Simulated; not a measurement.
## Response to strain in NaCl

The parent structure is NaCl in the rock salt structure (space group Fm-3m, No. 225; a = 5.601 Å). Axes: x, y, z lie along the cube axes.

Strains are applied to the cell and any free atomic positions relax.

Level of theory: PBEsol/PAW, no SOC.

Notes on the quantities. energy relative to the base: free energy F; pressure: mean of the normal stresses, compression positive.

```
variant                         energy relative to the base   electron mass    band gap    pressure  shortest interatomic distance
------------------------------  ---------------------------  --------------  ----------  ----------  -----------------------------
base                                             0 meV/atom  0.39 mₑ (at Γ)     5.01 eV    0.01 GPa                        2.801 Å
uniaxial strain ε_zz = −3.00 %                +3.9 meV/atom  0.38 mₑ (at Γ)     5.12 eV    0.93 GPa                        2.717 Å
uniaxial strain ε_zz = −2.00 %                +1.7 meV/atom  0.39 mₑ (at Γ)     5.08 eV    0.59 GPa                        2.745 Å
uniaxial strain ε_zz = −1.00 %                +0.4 meV/atom  0.39 mₑ (at Γ)     5.05 eV    0.28 GPa                        2.773 Å
uniaxial strain ε_zz = −0.50 %                +0.1 meV/atom  0.39 mₑ (at Γ)     5.03 eV    0.14 GPa                        2.787 Å
uniaxial strain ε_zz = +0.50 %                +0.1 meV/atom  0.39 mₑ (at Γ)     4.99 eV   -0.12 GPa                        2.801 Å
uniaxial strain ε_zz = +1.00 %                   (withheld)  0.39 mₑ (at Γ)  (withheld)  (withheld)                        2.801 Å
uniaxial strain ε_zz = +1.50 %                +0.8 meV/atom  0.39 mₑ (at Γ)     4.95 eV   -0.35 GPa                        2.801 Å
uniaxial strain ε_zz = +2.50 %                +2.1 meV/atom  0.39 mₑ (at Γ)     4.91 eV   -0.56 GPa                        2.801 Å
uniaxial strain ε_zz = +3.00 %                +2.9 meV/atom  0.39 mₑ (at Γ)     4.89 eV   -0.65 GPa                        2.801 Å
```

Question: Complete the table.

Answer: 
- uniaxial strain ε_zz = +1.00 %, energy relative to the base: +0.3 meV/atom
- uniaxial strain ε_zz = +1.00 %, band gap: 4.97 eV
- uniaxial strain ε_zz = +1.00 %, pressure: -0.24 GPa

Effective masses come from finite differences of ±0.01 Å⁻¹. Stability against distortions was not tested.
